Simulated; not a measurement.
The parent structure is Ag3SI in the anti-perovskite structure (space group Pm-3m, No. 221; a = 4.869 Å).

Now apply this change: cell and atoms relaxed at a pressure of 1.5 GPa.

Levels (PAW): PBEsol (420 eV, scalar-relativistic without spin-orbit coupling); HSE06 (420 eV, no spin-orbit coupling).

The geometry is relaxed with PBEsol.

- PBEsol band gap: 0.78 eV

With HSE06 at the same geometry, the band gap grows by 1.115 eV (0.78 eV → 1.90 eV).

Single points use the geometry relaxed with PBEsol. HSE06 was sampled on its mesh, a few special points and the semilocal edge points, so its gap is an upper bound. With I present, leaving out spin-orbit coupling can change the band edges. Load acts through the strain it causes; cell and atoms are relaxed under it. Every atom sits on a site fixed by the cubic symmetry, so only the lattice constant could change. In real Ag3SI the silver atoms move off these ideal sites, which can change the gap; such distortions weren't tried, and no phonon test of stability was made.
